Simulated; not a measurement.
We look at the surface energy of the NbAs(001) slab, the mean of its two faces. Reaction: 4 NbAs (I4₁md) → cell A.

Cell A: a slab of NbAs (I4₁md) cut along (001), 8 atoms, square cell of 3.47 Å (12.1 Å²), symmetry Pmm2 within 0.02 Å, 10.7 Å thick under 16 Å of vacuum, in-plane vectors held at the crystal's; planes from bottom to top: (Nb | As) × 4, its two faces unlike (dipole correction applied); all atoms within 0.5 Å of the crystal's sites, in a cell too small to show a reconstruction; the host is a cell from a database of computed structures that this text hasn't matched to a measured one; spin state with PBE: run without spin, k-point mesh 9×9×1.
```yaml
crystal:
  lattice:
    - [3.47305, 0.00000, 0.00000]
    - [0.00000, 3.47305, 0.00000]
    - [0.00000, 0.00000, 26.78687]
  atoms:
    - { symbol: Nb, position: [0.50000, 0.50000, 0.62854] }
    - { symbol: Nb, position: [0.50000, 0.00000, 0.30256] }
    - { symbol: Nb, position: [0.00000, 0.00000, 0.40824] }
    - { symbol: Nb, position: [0.00000, 0.50000, 0.51717] }
    - { symbol: As, position: [0.00000, 0.00000, 0.59096] }
    - { symbol: As, position: [0.00000, 0.50000, 0.70029] }
    - { symbol: As, position: [0.50000, 0.50000, 0.37079] }
    - { symbol: As, position: [0.50000, 0.00000, 0.48146] }
```

Reference: NbAs (I4₁md), 4 atoms in the cell, the relaxed perfect crystal repeated, atoms not moved again; this is a cell from a database of computed structures that this text hasn't matched to a measured one; spin state with PBE: run without spin, k-point mesh 9×9×5 on the run's own vectors.

Plane-wave PAW calculations with the program, its default PAW set, cutoff 500 eV. The structures are at rest with PBE, within the held lattices; other levels are single points on them. Neutral cells; Fermi-Dirac smearing of at most 0.05 eV in the solids, energies taken to zero width. The lattices are those relaxed with PBE, so at other levels the solids can be strained. A dispersion term (D3(BJ), or D4 for r2SCAN) was computed beside these levels and is taken off wherever the name lacks it. Nuclei at rest; no vibrational terms. The structures are the rest points that the relaxations reached, not proven lowest. No correction for cell size.

What value does r2SCAN give?

3.68 J/m², for 4 NbAs (I4₁md) → cell A.
